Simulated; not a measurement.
Base system: BeTe in the zinc blende structure (space group F-43m, No. 216).

```
CELL_PARAMETERS angstrom
      0.00000     2.83176     2.83176
      2.83176     0.00000     2.83176
      2.83176     2.83176     0.00000
ATOMIC_POSITIONS crystal
  Be 0.00000 0.00000 0.00000
  Te 0.25000 0.25000 0.25000
```

Cartesian axes are those of the cell as printed.

Calculations: PBE (plane waves to 420 eV, PAW, no spin-orbit coupling).

Base values:

- Band gap: 2.03 eV
- Smallest direct gap: 3.64 eV

Now apply this change: tensor shear ε_xy = +1.43 % (engineering shear γ = 0.0286), atoms relaxed at fixed cell.

Problem. Estimate the effect on the energy relative to the base, band gap and smallest direct gap.

Solution. The energy increases by 2.9 meV/atom; the band gap falls by 0.16 eV (2.03 eV → 1.87 eV); the smallest direct gap falls by 0.30 eV (3.64 eV → 3.34 eV).

With Te present, leaving out spin-orbit coupling can change the band edges. The cells carry an imposed strain or load. Stability against distortions was not tested.

The program is a code for electronic structure.
